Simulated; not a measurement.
Cell of GaSe on WS2 (WS2 trigonal-prismatic (1H); layers strained to one cell), atoms relaxed in a fixed cell:

```xyz
75
Lattice="11.3912 0.0000 0.0000 -5.6956 9.8651 0.0000 0.0000 0.0000 29.1400" Properties=species:S:1:pos:R:3 pbc="T T T"
S     -1.7472     7.0859     8.9543
S      0.4326     4.8090     8.9543
S      1.3146     7.8352     8.9543
S     -3.9426     9.3582     8.9547
S      2.6196     2.5245     8.9397
S      3.4930     5.5668     8.9397
S      4.3801     8.6004     8.9547
S      4.8237     0.2416     8.9397
S      5.6956     3.2884     8.9202
S      6.5721     6.3342     8.9397
S      7.8951     1.0064     8.9397
S      8.7701     4.0566     8.9397
S     -0.4375     1.7716     8.9547
W     -2.1875     8.8543    10.5291
W      0.0000     6.5767    10.5366
W      0.8827     9.6125    10.5202
W      1.3146     1.2625    10.5293
W      2.1877     4.2944    10.5202
W      3.0662     7.3324    10.5291
W      9.6406     0.5073    10.5293
W      4.3843     2.0206    10.5007
W      5.2534     5.0579    10.5007
W      6.1316     8.0954    10.5293
W      7.4492     2.7866    10.5007
W     -3.0704     5.8233    10.5202
W     -0.8787     3.5435    10.5291
S     -1.7577     7.0839    12.1087
S      0.4396     4.8009    12.1087
S      1.3181     7.8454    12.1087
S     -3.9399     9.3571    12.1079
S      2.6437     2.5221    12.0879
S      3.5073     5.5497    12.0883
S      4.3779     8.5986    12.1079
S      4.8314     0.2625    12.0883
S      5.6956     3.2884    12.0620
S      6.5580     6.3146    12.0879
S      7.8852     1.0284    12.0879
S      8.7482     4.0528    12.0883
S     -0.4379     1.7744    12.1079
Se     0.0000     0.0000    15.3903
Se    -1.8898     3.2731    15.4035
Se    -3.7828     6.5744    15.4037
Se     3.7795     0.0001    15.4035
Se     1.8934     3.3019    15.4037
Se     0.0000     6.5767    15.3809
Se     7.5850    -0.0112    15.4037
Se     5.6956     3.2884    15.4404
Se     3.8060     6.5919    15.4035
Ga    -3.8058     8.7666    16.5718
Ga     0.0064     2.1859    16.5718
Ga    -1.8855     5.4729    16.5631
Ga    -0.0132     8.7615    16.5631
Ga     3.7818     2.1911    16.5754
Ga     1.8987     5.4957    16.5631
Ga     3.7993     8.7777    16.5718
Ga     7.6028     2.1796    16.5754
Ga     5.7022     5.4944    16.5754
Ga    -3.8031     8.7669    19.0183
Ga     0.0048     2.1881    19.0183
Ga    -1.8919     5.4759    19.0110
Ga    -0.0074     8.7656    19.0110
Ga     3.7893     2.1906    19.0187
Ga     1.8993     5.4887    19.0110
Ga     3.7982     8.7752    19.0183
Ga     7.5995     2.1863    19.0187
Ga     5.6981     5.4882    19.0187
Se     0.0000     0.0000    20.1944
Se    -1.8944     3.2860    20.1847
Se    -3.7886     6.5734    20.1846
Se     3.7930    -0.0024    20.1847
Se     1.8972     3.2974    20.1846
Se     0.0000     6.5767    20.1846
Se     7.5870    -0.0057    20.1846
Se     5.6956     3.2884    20.1744
Se     3.7970     6.5815    20.1847
```

All values below come from PBE+D3(BJ) (plane waves to 420 eV, PAW). No spin–orbit coupling. Its k-point mesh 3×3×1, Fermi–Dirac width 0.01 eV. A dipole correction is on.

Question: Give the plane-averaged electrostatic potential energy of an electron along the normal (the smooth PAW potential), about its mean over the cell, from 5 Å under the lowest atom to 5 Å over the highest.

Answer: 
```json
[
 {"z (Å)": "3.934", "V (eV)": "4.27"},
 {"z (Å)": "4.225", "V (eV)": "4.27"},
 {"z (Å)": "4.662", "V (eV)": "4.27"},
 {"z (Å)": "4.954", "V (eV)": "4.27"},
 {"z (Å)": "5.391", "V (eV)": "4.27"},
 {"z (Å)": "5.682", "V (eV)": "4.27"},
 {"z (Å)": "6.119", "V (eV)": "4.26"},
 {"z (Å)": "6.411", "V (eV)": "4.25"},
 {"z (Å)": "6.848", "V (eV)": "4.20"},
 {"z (Å)": "7.139", "V (eV)": "4.09"},
 {"z (Å)": "7.576", "V (eV)": "3.58"},
 {"z (Å)": "7.868", "V (eV)": "2.54"},
 {"z (Å)": "8.159", "V (eV)": "-0.18"},
 {"z (Å)": "8.596", "V (eV)": "-7.39"},
 {"z (Å)": "8.888", "V (eV)": "-9.27"},
 {"z (Å)": "9.325", "V (eV)": "-9.20"},
 {"z (Å)": "9.616", "V (eV)": "-8.08"},
 {"z (Å)": "10.053", "V (eV)": "-14.01"},
 {"z (Å)": "10.345", "V (eV)": "-18.41"},
 {"z (Å)": "10.782", "V (eV)": "-17.46"},
 {"z (Å)": "11.073", "V (eV)": "-12.39"},
 {"z (Å)": "11.510", "V (eV)": "-8.25"},
 {"z (Å)": "11.802", "V (eV)": "-9.49"},
 {"z (Å)": "12.239", "V (eV)": "-8.96"},
 {"z (Å)": "12.530", "V (eV)": "-6.30"},
 {"z (Å)": "12.822", "V (eV)": "-1.17"},
 {"z (Å)": "13.259", "V (eV)": "2.83"},
 {"z (Å)": "13.550", "V (eV)": "3.52"},
 {"z (Å)": "13.987", "V (eV)": "3.42"},
 {"z (Å)": "14.279", "V (eV)": "2.61"},
 {"z (Å)": "14.716", "V (eV)": "-1.21"},
 {"z (Å)": "15.007", "V (eV)": "-3.15"},
 {"z (Å)": "15.444", "V (eV)": "-4.71"},
 {"z (Å)": "15.736", "V (eV)": "-6.20"},
 {"z (Å)": "16.173", "V (eV)": "-7.21"},
 {"z (Å)": "16.464", "V (eV)": "-5.84"},
 {"z (Å)": "16.755", "V (eV)": "-4.89"},
 {"z (Å)": "17.193", "V (eV)": "-2.14"},
 {"z (Å)": "17.484", "V (eV)": "0.36"},
 {"z (Å)": "17.921", "V (eV)": "1.17"},
 {"z (Å)": "18.212", "V (eV)": "-0.50"},
 {"z (Å)": "18.650", "V (eV)": "-3.99"},
 {"z (Å)": "18.941", "V (eV)": "-5.26"},
 {"z (Å)": "19.378", "V (eV)": "-6.98"},
 {"z (Å)": "19.669", "V (eV)": "-7.20"},
 {"z (Å)": "20.107", "V (eV)": "-4.81"},
 {"z (Å)": "20.398", "V (eV)": "-3.80"},
 {"z (Å)": "20.835", "V (eV)": "-1.49"},
 {"z (Å)": "21.127", "V (eV)": "1.51"},
 {"z (Å)": "21.418", "V (eV)": "3.14"},
 {"z (Å)": "21.855", "V (eV)": "3.95"},
 {"z (Å)": "22.146", "V (eV)": "4.12"},
 {"z (Å)": "22.584", "V (eV)": "4.22"},
 {"z (Å)": "22.875", "V (eV)": "4.24"},
 {"z (Å)": "23.312", "V (eV)": "4.25"},
 {"z (Å)": "23.603", "V (eV)": "4.25"},
 {"z (Å)": "24.040", "V (eV)": "4.26"},
 {"z (Å)": "24.332", "V (eV)": "4.26"},
 {"z (Å)": "24.769", "V (eV)": "4.26"},
 {"z (Å)": "25.060", "V (eV)": "4.26"}
]
```
